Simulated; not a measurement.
A periodic model of amorphous In24O39W:

```
In24WO39
1.0
    9.73416     0.00000     0.00000
    0.00000     9.73416     0.00000
    0.00000     0.00000     9.73416
In O W
24 39 1
Cartesian
  5.74954   7.04584   6.93964
  8.24503   9.13731   3.40782
  5.36199   7.56989   3.35907
  2.34556   4.43408   6.87891
  2.45433   8.93794   1.61546
  2.88390   2.22858   4.01943
  5.78680   1.19764   5.32607
  9.33064   8.39491   0.02442
  9.53543   2.47415   8.42482
  2.29270   5.91064   3.70977
  4.50695   5.63352   0.59124
  0.12840   1.93597   2.00645
  5.41881   4.44569   4.43895
  2.29301   7.46868   7.87907
  8.59626   2.84760   4.67793
  3.10192   0.91091   7.30841
  6.49614   2.52434   1.82297
  5.58574   3.20743   8.12946
  3.10170   2.43340   0.45805
  8.08657   5.58857   2.47495
  8.00737   5.33250   8.44330
  9.24407   0.02347   6.76356
  9.51776   6.72029   5.62218
  1.19339   5.30768   0.25116
  5.15929   2.47805   3.47763
  7.35196   7.59045   2.39219
  0.18071   9.47430   1.83470
  7.88547   1.47748   6.03532
  4.54537   7.96470   0.65085
  3.09923   4.19119   4.80407
  6.62132   8.33603   8.58010
  6.03981   0.60305   0.83443
  0.25204   7.92572   7.62811
  4.98656   3.35140   0.50148
  8.27022   3.64324   1.61044
  4.11736   8.40165   7.56330
  0.19085   6.05468   3.62056
  0.38829   4.53922   7.90376
  3.65031   0.82568   5.32924
  7.76082   6.38681   6.67340
  5.59754   3.17453   6.08934
  9.49565   8.72159   4.98144
  6.31940   9.06783   4.54857
  3.27387   0.36270   9.46390
  7.97942   1.45280   3.05605
  0.76818   2.65351   3.89002
  8.85345   0.48877   8.84637
  5.60207   5.54214   2.44217
  2.53494   1.30245   2.17148
  2.93721   5.59574   8.65814
  1.59657   7.59124   0.24648
  2.68510   5.00962   1.72047
  3.32184   2.93933   8.01355
  1.04153   2.97781   0.38816
  1.06871   1.49353   6.96822
  4.98737   6.39484   5.13967
  7.58018   4.58349   4.33467
  1.86910   6.32735   5.97314
  8.93640   6.23518   0.39529
  5.78964   5.50275   8.52394
  5.31671   0.96703   7.91240
  7.63736   3.30247   8.56570
  3.23111   7.75743   3.17546
  5.28607   9.32995   9.29182
```

Methods: PBE, scalar-relativistic without spin-orbit coupling; r2SCAN, scalar-relativistic without spin-orbit coupling; HSE06, scalar-relativistic without spin-orbit coupling. Neutral PBE cell, which sets geometry, pressure and energy: sampling: a 2×2×2 Γ-centred mesh; Fermi-Dirac width 0.02 eV; no spin polarisation. Exact exchange is cut at the faces of this 10 Å cell, which leaves hybrid gaps a finite-size error.

A CHGNet melt-quench gave the starting glass, which DFT then relaxed. O atoms were pushed apart during the dynamics, to hinder bonds among them. The hot cell started wider than the set density and was brought back towards it in steps. It is the lowest in DFT energy of 2 quenches. It is a model cell: composition and starting density were chosen by hand, and all elements were melted together. No dispersion term was used. The quench was far faster than any real one, so the model tends to hold more defects than a real film. Values belong to this one cell and scatter from quench to quench. The volume was free in the relaxation, at fixed shape.

Problem. Give the pressure, the energy against reference phases and the spacing of the highest filled and lowest empty levels.

Solution. 
```json
{
  "Pressure on a 2×2×2 Γ-centred mesh": "0.20 GPa",
  "Largest force and stress component on that mesh (the relaxation ran on the zone centre alone)": "0.08 eV/Å and 0.8 GPa",
  "Energy relative to bixbyite In2O3 + WO3 (P4/nmm) (lowest mix at this level among the phases computed, not always the ambient ones)": "0.167 eV/atom",
  "Level gap on a 2×2×2 Γ-centred mesh (PBE)": "0.43 eV",
  "Level gap at the zone centre (PBE)": "0.39 eV",
  "Level gap at the zone centre (r2SCAN)": "0.85 eV",
  "Level gap at the zone centre (HSE06)": "1.87 eV",
  "Distance between the nearest levels spread over more than a fifth of the atoms or a third of the atoms of their main element (six at least) (PBE, zone centre)": "0.82 eV"
}
```

Problem. At PBE and the zone centre, how localised are the states just below and above the Fermi level (participation number: the atoms over which a state spreads)?

Solution. The highest filled state is spread over 3.7 atoms' worth, largest on O35, with weights by element (charge in smoothed Voronoi cells) O 0.96, In 0.04, W 0.00. The lowest empty state is spread over 59.8 atoms' worth, largest on In4, with weights by element (charge in smoothed Voronoi cells) O 0.55, In 0.44, W 0.00.

At PBE the levels at the filled edge of the gap are localised (band-tail or defect states), and the nearest spread-out levels lie 0.8 eV apart at the zone centre.

Cut-offs for bonds: In-In 3.12 Å, In-O 2.68 Å, In-W 3.08 Å, O-O 1.58 Å, O-W 2.51 Å, W-W 3.04 Å. Two cations that share two anions don't count as bonded, nor two that share one unless they lie closer than In-In 3.04 Å, In-W 3.00 Å, W-W 2.95 Å.
